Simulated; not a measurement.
A computed series for Li: response to strain

Consider Li in the bcc (W type) structure (space group Im-3m, No. 229; a = 3.435 Å; relaxed with 0.1 eV smearing). Axes: x, y, z lie along the cube axes.

Strains are applied to the cell and any free atomic positions relax; under biaxial strain the out-of-plane vector relaxes too.

Computed with PBE/PAW, spin-orbit coupling left out.

Candidates:
(a) biaxial strain +2.00 %, plane normal [001], relaxed out of plane
(b) biaxial strain −1.00 %, plane normal [001], relaxed out of plane
(c) biaxial strain −2.50 %, plane normal [001], relaxed out of plane

### Question
Order them by ratio −ε⊥/ε∥, lowest first.

### Answer
(a) biaxial strain +2.00 %, plane normal [001], relaxed out of plane (1.61), (b) biaxial strain −1.00 %, plane normal [001], relaxed out of plane (1.91), (c) biaxial strain −2.50 %, plane normal [001], relaxed out of plane (2.04)

No phonon test of stability was made.
